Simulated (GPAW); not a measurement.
**Predicting one run from its neighbours: the energy against the cutoff, a (111) slab of Ir (cut from a parent of space group no. 225; 3 atoms in the cell)**

```yaml
crystal:
  lattice:
    - [2.70171, 0.00000, 0.00000]
    - [1.35086, 2.33975, 0.00000]
    - [0.00000, 0.00000, 18.41181]
  atoms:
    - { symbol: Ir, position: [0.33333, 0.33333, 0.38019] }
    - { symbol: Ir, position: [0.66667, 0.66667, 0.50000] }
    - { symbol: Ir, position: [0.00000, 0.00000, 0.61981] }
```

Method of the run: PBE, GPAW PAW datasets PBE (gpaw-data 1.0.1) (plane waves; GPAW).

Base settings: mode = pw; ecut = 550 eV; xc = PBE; kpts = 6 6 1; mesh shift (steps) = 0 0 0; occupations.name = methfessel-paxton; occupations.width = 0.1 eV; occupations.order = 0; nbands = -11; symmetry.symmorphic = false.

The last step of the ladder, which sets the zero, is ecut = 1100 eV.

The starting cell has typed, rounded lattice constants, without a prior relaxation at this level. The slab is cut from that crystal, and its faces are unrelaxed. Its lattice was rescaled by up to half a per cent. Spin polarisation is off. Without a gap this mesh is coarse (it stands for a supercell whose shortest in-plane vector is 16 Å).

An empirical form for the window shown: the miss falls exponentially with the largest wave vector, which goes as √cutoff: ln(ΔF) = a + b·√cutoff.

| ecut | √cutoff (√eV) | F less the last step's (meV/atom) | ln of it |
|---|---|---|---|
| 275 eV | 16.583 | 307.52 | 5.729 |
| 330 eV | 18.166 | ? | ? |
| 385 eV | 19.621 | 55.41 | 4.015 |
| 470 eV | 21.679 | 15.54 | 2.743 |
| 550 eV | 23.452 | 4.26 | 1.449 |

Task: Fit the line to the 4 rows given and predict the withheld one.

Result: Means: x̄ = 20.334, ȳ = 3.4840. Σ(x − x̄)(y − ȳ) = -16.14 and Σ(x − x̄)² = 26.11, so b = -0.6182 and a = ȳ − b·x̄ = 16.054; ΔF halves for each 1.12 in √cutoff. The largest residual of the fitted rows is 0.11. At x = 18.166 the line gives 4.824, that is 124 meV/atom. The run gave 136.56 meV/atom, a miss of 12.56 meV/atom (9 %). The table is a window of a longer ladder. The rows were chosen because the form fits them, the withheld one included, so this shows the method and is no test of the form.

Left out of this page: 2 runs of the series outside the window shown, repeating another row's setting, or not comparable.
